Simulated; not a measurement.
Start from PtS2 in the CdI2 type structure (space group P-3m1, No. 164; a = 3.552 Å, c = 5.128 Å; layered, stacked along the Cartesian z axis). Axes: x lies along a and z along c of the hexagonal cell.

Computed with r2SCAN+rVV10 (PAW; 500 eV plane waves; no spin-orbit coupling).

Before the change:

| Property | Result |
|---|---|
| Width of the top valence band | 2.50 eV |
| Band gap | 0.80 eV |
| Gap character | indirect, Γ → k = (0, 0.273, 0.286) in the run's primitive reciprocal basis |
| Smallest direct gap | 1.05 eV |

It is then changed as follows: compressive biaxial strain of 2.53 % in the plane normal to [001], as in epitaxy on a mismatched substrate; the out-of-plane cell vector and the atoms relax.

Question: Predict the new width of the top valence band, band gap, out-of-plane strain, gap character and smallest direct gap.

Answer: The width of the top valence band falls by 0.23 eV to 2.27 eV; the band gap goes up by 0.33 eV (0.80 eV → 1.13 eV); the out-of-plane strain amounts to +5.83 %; the gap character changes from indirect, Γ → k = (0, 0.273, 0.286) in the run's primitive reciprocal basis to indirect, k = (0, 0.182, 0.286) → k = (0, 0.273, 0.286) in the same cell setting (on the 11 × 11 × 7 k-mesh, the valence band maximum leaves Γ and the conduction band minimum stays at its mesh point); the smallest direct gap rises by 0.265 eV to 1.32 eV.

With Pt present, leaving out spin-orbit coupling can change the band edges. Stability against distortions was not tested.
